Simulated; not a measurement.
Structures of equal composition on the (111)B surface of zinc-blende InP (P plane on top): 2x2 Si adatom at H3; 2x2 Si adatom at T4. The slabs share one bottom face, and each structure is named by its start. These are constructed structures in small cells; real faces may alloy, dewet or reconstruct in larger ones, and not all known structures of the face are among them. Slabs of about 14 Å, Fermi-Dirac smearing of 0.025 eV. Bottom of the slabs: H caps. Relaxed from the named starts with such symmetry as they have, on meshes of like density; energies extrapolated to zero smearing; spin only where a row says so; no spin-orbit coupling, no U. Brackets mark spin-polarised runs, whose order is one that fits the cell. Where a second, spin-polarised start was run, the lower counts.

These are PBE (plane waves to 420 eV, PAW) values and carry that method's errors.

Question: Put the candidates in order of energy per 1x1 cell, lowest first, for PBE.

Answer: 2x2 Si adatom at H3 (0.000 eV [spin, 0.5 μB a cell], no gap on the mesh), 2x2 Si adatom at T4 (0.107 eV (3 P–Si bonds formed) [spin, 0.9 μB a cell], a narrow gap of 0.09 eV by band count)
